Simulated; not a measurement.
Effect of biaxial strain +1.67 %, plane normal [111], relaxed out of plane on GaAs

Take GaAs in the zinc blende structure (space group F-43m, No. 216; a = 5.659 Å) as the base. Axes: x, y, z lie along the cube axes.

Perturbation: tensile biaxial strain of 1.67 % in the plane normal to [111], as in epitaxy on a mismatched substrate; the out-of-plane cell vector and the atoms relax.

Calculations: plane-wave PAW DFT at the PBEsol level (unnamed code 420 eV), scalar-relativistic without spin-orbit coupling. Γ-centred 10×10×10 mesh, Fermi–Dirac width 0.05 eV.

- Volume per atom = 23.24 Å³ (base 22.65 Å³)
- Space group = R3m (No. 160) (base F-43m (No. 216))
- Shortest interatomic distance = 245.3 pm (base 245.0 pm)
- Energy relative to the base (free energy F) = +6.0 meV/atom
- Pressure (mean of the normal stresses, compression positive) = -16.5 kbar (base 0.0 kbar)
- Band gap = 0.16 eV (uncertain: the edges found look like a band crossing or inverted bands; the changed cell) (base 0.42 eV)
- Out-of-plane strain = -0.74 %
- Ratio −ε⊥/ε∥ = 0.44
- Mean in-plane stress (compression positive) = -2.5 GPa

Final structure (turned so that z lies along the plane normal):

```
GaAs
1.0
    4.06831     0.00000     0.00000
    2.03415     3.52326     0.00000
    2.03415    -1.17442     3.24311
Ga As
1 1
Direct
  0.00217   0.99892   0.99675
  0.49783   0.25108   0.75325
```

Stability against distortions was not tested. The zero or small gap of GaAs under biaxial strain +1.67 %, plane normal [111], relaxed out of plane can change with the level of theory.
